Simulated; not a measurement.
Short convergence ladders for the (100) slab of MgF2 (cut from a parent of space group no. 58; 12 atoms in the cell)

```
CELL_PARAMETERS angstrom
      4.75863     0.00000     0.00000
      0.00000     3.10779     0.00000
      0.00000     0.00000    22.99999
ATOMIC_POSITIONS crystal
  Mg 0.50000 0.50000 0.34781
  Mg 0.00000 0.00000 0.44927
  F  0.17982 0.50000 0.40581
  F  0.82018 0.50000 0.49273
  F  0.32018 0.00000 0.30435
  F  0.67982 0.00000 0.39127
  Mg 0.50000 0.50000 0.55073
  Mg 0.00000 0.00000 0.65219
  F  0.17982 0.50000 0.60873
  F  0.82018 0.50000 0.69565
  F  0.32018 0.00000 0.50727
  F  0.67982 0.00000 0.59419
```

Base method: PBEsol, default PAW files made with PBE (plane waves).

Base settings: basis.ecutwfc = 30.9 Ry; kpoints.mp_grid.grid = 3 5 1; hamiltonian.xc = pbesol; hamiltonian.pseudopotentials = {kind: paw} (the program's default PAW files); scf.occupations.method = fermi_dirac; scf.occupations.width = 0.0037 Ry.

The count of work is k-points × plane waves × bands × iterations; it is no time. 

**The vacuum**

The mesh stays at the base's, so the ladder's end is converged at best in this setting alone.

Only quantities that move along the ladder and can be compared are tabulated.

| vacuum between outermost atoms (Å) | free energy less the last step's (meV/atom) | largest difference of a force vector from the last step's (eV/Å) | gap on the mesh (eV) | count of work / last |
|---|---|---|---|---|
| 3.0 | -5.44 | 0.075 | 5.431 | 0.35 |
| 4.0 | -1.38 | 0.018 | 5.473 | 0.33 |
| 5.0 | -0.40 | 0.005 | 5.516 | 0.41 |
| 6.0 | -0.08 | 0.001 | 5.541 | 0.44 |
| 7.0 | -0.08 | 0.000 | 5.553 | 0.47 |
| 8.0 | 0.01 | 0.000 | 5.559 | 0.50 |
| 10.0 | 0.00 | 0.000 | 5.561 | 0.56 |
| 12.0 | 0.00 | 0.000 | 5.562 | 0.62 |
| 14.0 | 0.00 | 0.000 | 5.562 | 0.59 |
| 17.0 | 0.01 | 0.000 | 5.562 | 0.67 |
| 20.0 | 0.04 | 0.000 | 5.562 | 0.75 |
| 25.0 | 0.02 | 0.000 | 5.562 | 0.87 |
| 30.0 | 0.00 | 0.000 | 5.562 | 1.0 |

Smallest vacuum between outermost atoms (Å) that holds the free energy within 1 meV/atom of the last step, with all finer ones: 5.0, at 0.41 of the last step's count of work; the step before is off by 1.4 meV/atom.

Smallest vacuum between outermost atoms (Å) that holds the forces within 0.02 eV/Å of the last step, with all finer ones: 4.0, at 0.33 of the last step's count of work; the step before is off by 0.075 eV/Å.

Smallest vacuum between outermost atoms (Å) that holds the gap on the mesh within 0.01 eV of the last step, with all finer ones: 7.0; the step before is off by 0.020 eV.

**The plane-wave cutoff**

The mesh stays at the base's, so the ladder's end is converged at best in this setting alone.

Only quantities that move along the ladder and can be compared are tabulated.

| basis.ecutwfc | free energy less the last step's (meV/atom) | largest difference of a force vector from the last step's (eV/Å) | gap on the mesh (eV) | count of work / last |
|---|---|---|---|---|
| 15.4 Ry | 6021.96 | 0.254 | 5.436 | 0.14 |
| 18.4 Ry | 1991.12 | 0.174 | 5.511 | 0.18 |
| 21.7 Ry | 532.54 | 0.064 | 5.552 | 0.21 |
| 26.1 Ry | 66.97 | 0.008 | 5.561 | 0.27 |
| 30.9 Ry | 4.29 | 0.001 | 5.562 | 0.31 |
| 37.1 Ry | 1.11 | 0.001 | 5.561 | 0.47 |
| 46.3 Ry | 0.62 | 0.000 | 5.561 | 0.65 |
| 61.7 Ry | 0.00 | 0.000 | 5.561 | 1.0 |

Coarsest basis.ecutwfc that holds the gap on the mesh within 0.01 eV of the last step, with all finer ones: 21.7 Ry, at 0.21 of the last step's count of work; the step before is off by 0.050 eV.

Coarsest basis.ecutwfc that holds the forces within 0.005 eV/Å of the last step, with all finer ones: 30.9 Ry, at 0.31 of the last step's count of work; the step before is off by 0.008 eV/Å.

Coarsest basis.ecutwfc that holds the free energy within 5 meV/atom of the last step, with all finer ones: 30.9 Ry, at 0.31 of the last step's count of work; the step before is off by 67 meV/atom.

On the base run: the starting cell comes from a database of computed structures (which also holds hypothetical and non-ambient phases and stackings), without a prior relaxation at this level. The slab is cut from that crystal, and its faces are unrelaxed. Its lattice was rescaled by up to half a per cent. Spin polarisation is off, though cut faces can carry moments; a gap of a slab can lie between surface states. In the base run, forces exceed 1 eV/Å.

Left out of this page: 1 run of the series outside the window shown, repeating another row's setting, or not comparable.

Keys are those of the program.
